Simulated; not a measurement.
Consider PdF2 in the rutile structure (space group P4_2/mnm, No. 136; a = 4.811 Å, c = 3.471 Å).

Modification: the cell is scaled by 1.0366 in all directions, atoms relaxed at fixed cell.

Levels (PAW): PBEsol (420 eV, spin-orbit coupling left out); PBEsol+SOC (420 eV, with spin-orbit coupling).

The geometry is relaxed with PBEsol.

```
Property            Value
---------------  --------
PBEsol pressure  -9.2 GPa
```

With PBEsol+SOC at the same geometry, the pressure increases by 0.3 GPa to -8.9 GPa.

Single points use the geometry relaxed with PBEsol. The spin-orbit shifts are approximate. The cells carry an imposed strain or load. Whether these cells are dynamically stable was not tested. Real rutile PdF2 is an antiferromagnet with high-spin Pd; the cell and both pressures here are for a non-magnetic state. No Hubbard U is applied, and correlation can decide whether such a compound is a metal. No run is spin-polarised, with or without spin-orbit coupling.
